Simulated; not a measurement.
# A computed series for P: point defects

Start from a 24-atom supercell of P in the black-P type structure (space group Cmce, No. 64; a = 3.322 Å, b = 10.195 Å, c = 4.163 Å; layered, stacked along the Cartesian y axis) at its relaxed geometry.

One neutral defect a cell, atoms relaxed at fixed cell.

Level of theory: PBE-D3(BJ) (PAW, no SOC).

| variant | largest displacement of a host atom from its site in the perfect cell | pressure |
|---|---|---|
| perfect supercell | – | 0.0 GPa |
| Cu on a P site | 0.17 Å | (withheld) |
| P interstitial (started 1.90 Å from the nearest host atom), start without symmetry | 0.52 Å | 1.0 GPa |
| H interstitial (started 2.01 Å from the nearest host atom), symmetric start | 0.17 Å | -0.1 GPa |
| P interstitial (started 2.01 Å from the nearest host atom) | (withheld) | (withheld) |
| Li interstitial (started 1.90 Å from the nearest host atom), start without symmetry | 0.46 Å | 1.1 GPa |

### Question
What belongs in the blanks?

### Answer

- Cu on a P site, pressure: -0.6 GPa
- P interstitial (started 2.01 Å from the nearest host atom), largest displacement of a host atom from its site in the perfect cell: 1.15 Å
- P interstitial (started 2.01 Å from the nearest host atom), pressure: 0.8 GPa

The cell is small, so the values are those of an ordered compound at a high defect concentration; dilute-limit values will differ. The H interstitial had a symmetric start, kept the site's symmetry and may sit on a saddle. The interstitials started 1.90 Å from the nearest host atom sat on a site without symmetry and weren't shaken; the other two defects started slightly shaken. All final runs are without spin polarisation.
